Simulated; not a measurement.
Defect: O vacancy in wurtzite BeO, neutral cell. Calculation: PBE, PAW (plane waves to 420 eV).

72-site cell at the relaxed PBE lattice, the Γ point alone, smearing 0.01 eV, spin-restricted, no finite-size correction. Static, classical nuclei. The charge state is imposed; whether it is stable for some Fermi level was not computed. Forms of the defect that were not tried may lie lower.

Barriers: single points on a 2×2×2 k-point mesh shifted by half a step along c at the bands' geometries (they differ from the bands' own by up to 0.47 eV, and are uncertain by about as much).

The step: one O atom jumps into the vacancy from a nearby O site. Atoms about the jump, Cartesian Å from the middle of the jump, before and after:

| atom | x0 | y0 | z0 | x1 | y1 | z1 |
|---|---|---|---|---|---|---|
| O1 | -0.67 | 0.39 | -1.09 | 0.67 | -0.39 | 1.09 |
| Be2 | 0.68 | -0.39 | -0.53 | 0.65 | -0.38 | -0.58 |
| Be3 | -0.66 | 0.38 | 1.62 | -0.68 | 0.39 | 1.61 |
| Be4 | -2.03 | -0.39 | -0.57 | -2.01 | -0.38 | -0.58 |
| Be5 | -0.68 | 1.96 | -0.57 | -0.68 | 1.93 | -0.58 |
| O6 | -2.03 | -0.39 | 1.10 | -2.04 | -0.39 | 1.09 |
| O7 | -0.67 | 1.95 | 1.10 | -0.68 | 1.96 | 1.09 |
| O8 | 0.68 | -1.95 | -1.09 | 0.67 | -1.95 | -1.10 |
| O9 | 2.03 | 0.39 | -1.09 | 2.02 | 0.40 | -1.10 |
| Be10 | 0.68 | -1.93 | 1.62 | 0.67 | -1.96 | 1.63 |
| Be11 | 2.01 | 0.38 | 1.62 | 2.03 | 0.39 | 1.63 |
| Be12 | -0.68 | -2.73 | -0.57 | -0.68 | -2.74 | -0.57 |
| Be13 | 2.03 | 1.96 | -0.57 | 2.03 | 1.96 | -0.57 |
| Be14 | -0.68 | 0.39 | -2.77 | -0.68 | 0.39 | -2.74 |
| O15 | -2.04 | -1.96 | -1.10 | -2.03 | -1.95 | -1.10 |
| O16 | 0.68 | 2.74 | -1.10 | 0.68 | 2.73 | -1.10 |
| O17 | -0.68 | -2.73 | 1.10 | -0.68 | -2.74 | 1.10 |
| O18 | 2.03 | 1.95 | 1.10 | 2.03 | 1.96 | 1.10 |
| Be19 | -2.03 | -1.95 | 1.63 | -2.03 | -1.96 | 1.63 |
| Be20 | 0.68 | 2.74 | 1.63 | 0.68 | 2.74 | 1.63 |
| O21 | -0.68 | 0.39 | 3.29 | -0.68 | 0.39 | 3.30 |
| O22 | -3.39 | 0.39 | -1.10 | -3.39 | 0.40 | -1.10 |
| O23 | -2.04 | 2.74 | -1.10 | -2.04 | 2.73 | -1.10 |
| O24 | 0.68 | -0.39 | -3.31 | 0.67 | -0.39 | -3.29 |
| O25 | 2.03 | -2.73 | 1.10 | 2.03 | -2.74 | 1.10 |
| O26 | 3.38 | -0.39 | 1.10 | 3.39 | -0.39 | 1.10 |
| Be27 | -3.39 | 0.40 | 1.64 | -3.39 | 0.39 | 1.63 |
| Be28 | -2.04 | 2.74 | 1.64 | -2.04 | 2.74 | 1.63 |
| Be29 | 2.03 | -2.73 | -0.57 | 2.04 | -2.74 | -0.56 |
| Be30 | 3.38 | -0.39 | -0.57 | 3.39 | -0.40 | -0.56 |
| Be31 | 0.68 | -1.95 | -2.77 | 0.67 | -1.95 | -2.77 |
| Be32 | 2.03 | 0.39 | -2.77 | 2.03 | 0.40 | -2.77 |
| Be33 | -3.39 | 1.96 | -0.57 | -3.39 | 1.96 | -0.57 |
| Be34 | 0.68 | -0.39 | 3.81 | 0.67 | -0.39 | 3.83 |
| O35 | 0.68 | -1.96 | 3.29 | 0.68 | -1.95 | 3.30 |
| O36 | 2.03 | 0.39 | 3.29 | 2.03 | 0.39 | 3.30 |
| O37 | -3.39 | 1.96 | 1.11 | -3.39 | 1.96 | 1.10 |
| O38 | -2.03 | -0.39 | -3.30 | -2.03 | -0.39 | -3.29 |
| O39 | -0.68 | 1.96 | -3.30 | -0.68 | 1.95 | -3.29 |
| Be40 | -2.04 | -1.96 | -2.77 | -2.03 | -1.95 | -2.77 |
| Be41 | 0.68 | 2.74 | -2.77 | 0.68 | 2.74 | -2.77 |

Q: Give the saddle-point geometry and the barrier.

A: 
```tsv
atom	x	y	z
O1	-0.16	0.09	0.11
Be2	0.74	-0.43	-0.95
Be3	-0.78	0.45	1.55
Be4	-1.94	-0.41	-0.48
Be5	-0.61	1.88	-0.48
O6	-2.18	-0.40	1.19
O7	-0.74	2.08	1.19
O8	0.72	-2.02	-1.17
O9	2.10	0.39	-1.16
Be10	0.65	-2.01	1.68
Be11	2.07	0.45	1.68
Be12	-0.66	-2.74	-0.57
Be13	2.04	1.94	-0.57
Be14	-0.69	0.40	-2.82
O15	-2.00	-1.96	-1.08
O16	0.69	2.71	-1.08
O17	-0.69	-2.71	1.11
O18	2.00	1.96	1.11
Be19	-2.07	-1.94	1.66
Be20	0.64	2.77	1.66
O21	-0.69	0.40	3.28
O22	-3.34	0.38	-1.07
O23	-2.00	2.70	-1.07
O24	0.70	-0.40	-3.32
O25	1.99	-2.69	1.11
O26	3.32	-0.38	1.11
Be27	-3.45	0.42	1.67
Be28	-2.09	2.78	1.67
Be29	2.06	-2.76	-0.57
Be30	3.42	-0.40	-0.57
Be31	0.69	-2.00	-2.82
Be32	2.08	0.40	-2.82
Be33	-3.37	1.94	-0.56
Be34	0.66	-0.38	3.80
O35	0.66	-1.95	3.32
O36	2.02	0.40	3.32
O37	-3.42	1.98	1.12
O38	-2.02	-0.39	-3.32
O39	-0.67	1.95	-3.32
Be40	-2.02	-1.95	-2.75
Be41	0.68	2.72	-2.75
```
It lies 4.85 eV above the start and 4.85 eV above the end. The saddle point's order was not checked, and it lies on a symmetry element of the cell, where a band can be held.
